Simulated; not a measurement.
System: interstitial H in wurtzite AlN strained by +1.5 % along x and y, z held (charge state +1). Method: PBE, PAW (plane waves to 420 eV).

Settings: 72 host sites, the strained lattice (strain from the relaxed PBE one, atoms relaxed), a 2×2×2 k-point mesh shifted by half a step along c, smearing 0.01 eV, spin-restricted, no image-charge correction. Energies are static. The charge state is imposed; whether it is stable for some Fermi level was not computed. Sites that were not tried may lie lower.

Relaxed starting cell (atoms counted from 1):

```
CELL_PARAMETERS angstrom
      9.53162     0.00000     0.00000
     -4.76581     8.25463     0.00000
      0.00000     0.00000    10.03632
ATOMIC_POSITIONS crystal
  Al 0.22499 0.11728 0.25627
  Al 0.22907 0.12540 0.74076
  Al 0.22229 0.44438 0.24751
  Al 0.22187 0.44417 0.74946
  Al 0.22501 0.77417 0.25632
  Al 0.22907 0.77015 0.74076
  Al 0.55525 0.11086 0.24814
  Al 0.55639 0.11143 0.74904
  Al 0.55480 0.44436 0.24753
  Al 0.55505 0.44416 0.74950
  Al 0.55480 0.77690 0.24754
  Al 0.55505 0.77736 0.74950
  Al 0.88834 0.11085 0.24814
  Al 0.88779 0.11144 0.74906
  Al 0.88834 0.44396 0.24814
  Al 0.88779 0.44282 0.74906
  Al 0.88173 0.77410 0.25648
  Al 0.87388 0.77018 0.74079
  Al 0.10922 0.22367 0.49817
  Al 0.11044 0.22134 0.99868
  Al 0.10922 0.55201 0.49819
  Al 0.11044 0.55558 0.99868
  Al 0.11063 0.88855 0.50372
  Al 0.11076 0.88864 0.91585
  Al 0.44717 0.22366 0.49817
  Al 0.44366 0.22133 0.99870
  Al 0.44398 0.55522 0.49799
  Al 0.44400 0.55524 0.99855
  Al 0.44718 0.88998 0.49819
  Al 0.44367 0.88881 0.99871
  Al 0.77732 0.22189 0.49820
  Al 0.77733 0.22190 0.99850
  Al 0.77550 0.55199 0.49825
  Al 0.77792 0.55559 0.99871
  Al 0.77550 0.88998 0.49825
  Al 0.77792 0.88881 0.99872
  N  0.22186 0.11099 0.44774
  N  0.22353 0.11428 0.93395
  N  0.22211 0.44429 0.43913
  N  0.22140 0.44394 0.94110
  N  0.22187 0.77733 0.44777
  N  0.22352 0.77574 0.93397
  N  0.55551 0.11099 0.43977
  N  0.55458 0.11053 0.94074
  N  0.55490 0.44428 0.43914
  N  0.55532 0.44394 0.94113
  N  0.55491 0.77709 0.43915
  N  0.55532 0.77786 0.94113
  N  0.88821 0.11097 0.43977
  N  0.88871 0.11053 0.94075
  N  0.88821 0.44370 0.43977
  N  0.88871 0.44466 0.94075
  N  0.88812 0.77729 0.44788
  N  0.88508 0.77578 0.93402
  N  0.11142 0.22110 0.19094
  N  0.10917 0.22413 0.68896
  N  0.11143 0.55679 0.19095
  N  0.10917 0.55152 0.68898
  N  0.11051 0.88847 0.21665
  N  0.11068 0.88858 0.70587
  N  0.44240 0.22109 0.19095
  N  0.44770 0.22413 0.68896
  N  0.44397 0.55522 0.18996
  N  0.44400 0.55524 0.69064
  N  0.44240 0.88778 0.19097
  N  0.44770 0.89005 0.68898
  N  0.77732 0.22190 0.18999
  N  0.77732 0.22190 0.69040
  N  0.77807 0.55678 0.19098
  N  0.77509 0.55152 0.68903
  N  0.77807 0.88776 0.19098
  N  0.77509 0.89005 0.68903
  H  0.10960 0.88784 0.11495
```
Cell charge +1.

End state 1 differs by these moves (Å; atoms that move under 0.08 Å are left out):

| atom | element | Δx | Δy | Δz |
|---|---|---|---|---|
| 1 | Al | 0.00 | -0.05 | -0.08 |
| 2 | Al | 0.00 | -0.10 | 0.06 |
| 5 | Al | -0.04 | 0.02 | -0.08 |
| 6 | Al | -0.09 | 0.05 | 0.06 |
| 18 | Al | 0.11 | 0.06 | 0.01 |
| 24 | Al | 0.13 | 0.07 | 0.81 |
| 34 | Al | -0.01 | -0.13 | -0.01 |
| 36 | Al | -0.12 | 0.06 | -0.01 |
| 54 | N | 0.02 | 0.01 | 0.10 |
| 59 | N | -0.01 | -0.01 | -0.29 |
| 60 | N | 0.00 | 0.00 | -0.13 |
| 73 | H | -1.54 | -0.87 | -0.68 |

Problem. Estimate the forward and backward barriers to end state 1 that PBE, PAW returns for this input.

Solution. forward 0.97 eV, backward 0.65 eV; at the saddle point atom 73 has neighbours Al at 1.71, Al at 1.97; N at 1.39, N at 1.40 Å. The saddle point's order was not checked, and it lies on a symmetry element of the cell, where a band can be held.
